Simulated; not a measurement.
Step 2 of the relaxation of O interstitial in hcp Os, charge 0: positions (Å) and forces (eV/Å). These are PBE, PAW (plane waves to 420 eV) values and carry that method's errors. 4×4×4 shifted k-points, no spin polarisation. The relaxation began from host sites. No random moves were made, so the site's symmetry is held. Other starts of this defect can end lower.

```
49
Lattice="8.2627 0.0000 0.0000 0.0000 9.5409 0.0000 0.0000 0.0000 8.6930" Properties=species:S:1:pos:R:3:forces:R:3 pbc="T T T"
Os    -0.0077     1.5882     1.0782   -0.2165    0.1152   -0.1584
Os    -0.0353     3.2013     3.2593    0.5700   -0.3419    0.0461
Os     1.2538     0.7257     3.1860   -2.7226   -1.7303   -1.7866
Os     1.3721     3.9835     1.0767   -0.2393    0.1387   -0.1312
Os    -0.0330     1.5932     5.4521    0.4379   -0.0938   -0.1111
Os    -0.0064     3.1830     7.6059   -0.1832    0.1386    0.0643
Os     1.3655     0.7875     7.6166   -0.4741   -0.2871    0.1695
Os     1.3583     3.9990     5.4521    0.2198   -0.2985   -0.1103
Os    -0.0023     6.3616     1.0854   -0.0288    0.0158   -0.0157
Os    -0.0063     7.9399     3.2582    0.1503    0.1355    0.0220
Os     1.3730     5.5788     3.2595   -0.1103   -0.1913   -0.0043
Os     1.3710     8.7396     1.0768   -0.0277   -0.2759   -0.1344
Os     0.0009     6.3628     5.4336   -0.0308    0.0226    0.0099
Os     0.0016     7.9515     7.6060   -0.1033   -0.0264    0.0300
Os     1.3749     5.5632     7.6054    0.0160    0.1111    0.0535
Os     1.3644     8.7165     5.4519    0.1676    0.3470   -0.1191
Os     2.7542     1.5924     1.0215    0.0000    0.0378    0.6262
Os     2.7542     3.3238     3.1845    0.0000    3.2888   -1.7489
Os     4.2547     0.7257     3.1860    2.7226   -1.7303   -1.7866
Os     4.1363     3.9835     1.0767    0.2393    0.1387   -0.1312
Os     2.7542     1.5880     5.6317    0.0000    0.0254    4.0770
Os     2.7542     3.1949     7.6164    0.0000    0.5553    0.1462
Os     4.1430     0.7875     7.6166    0.4741   -0.2871    0.1695
Os     4.1502     3.9990     5.4521   -0.2198   -0.2985   -0.1103
Os     2.7542     6.3616     1.0814    0.0000    0.0492   -0.2593
Os     2.7542     7.9150     3.2590    0.0000    0.6634    0.0239
Os     4.1355     5.5788     3.2595    0.1103   -0.1913   -0.0043
Os     4.1374     8.7396     1.0768    0.0277   -0.2759   -0.1344
Os     2.7542     6.3555     5.4364    0.0000   -0.0398    0.0846
Os     2.7542     7.9444     7.6059    0.0000   -0.2417    0.0867
Os     4.1336     5.5632     7.6054   -0.0160    0.1111    0.0535
Os     4.1440     8.7165     5.4519   -0.1676    0.3470   -0.1191
Os     5.5161     1.5882     1.0782    0.2165    0.1152   -0.1584
Os     5.5438     3.2013     3.2593   -0.5700   -0.3419    0.0461
Os     6.8856     0.7883     3.2604    0.0000    0.3990    0.0926
Os     6.8856     3.9778     1.0823    0.0000   -0.0052   -0.1890
Os     5.5415     1.5932     5.4521   -0.4379   -0.0938   -0.1111
Os     5.5149     3.1830     7.6059    0.1832    0.1386    0.0643
Os     6.8856     0.7969     7.6028    0.0000   -0.1296    0.0884
Os     6.8856     3.9829     5.4350    0.0000   -0.0689    0.0568
Os     5.5107     6.3616     1.0854    0.0288    0.0158   -0.0157
Os     5.5148     7.9399     3.2582   -0.1503    0.1355    0.0220
Os     6.8856     5.5617     3.2576    0.0000   -0.1208   -0.0124
Os     6.8856     8.7403     1.0787    0.0000   -0.0704   -0.3160
Os     5.5076     6.3628     5.4336    0.0308    0.0226    0.0099
Os     5.5069     7.9515     7.6060    0.1033   -0.0264    0.0300
Os     6.8856     5.5659     7.6094    0.0000   -0.0746    0.0159
Os     6.8856     8.7419     5.4345    0.0000    0.0833    0.0562
O      2.7542     1.5909     3.7921    0.0000    0.0904    1.5226
```

The cell's energy here lies 1.04 eV above the relaxed end, reached after 6 steps.
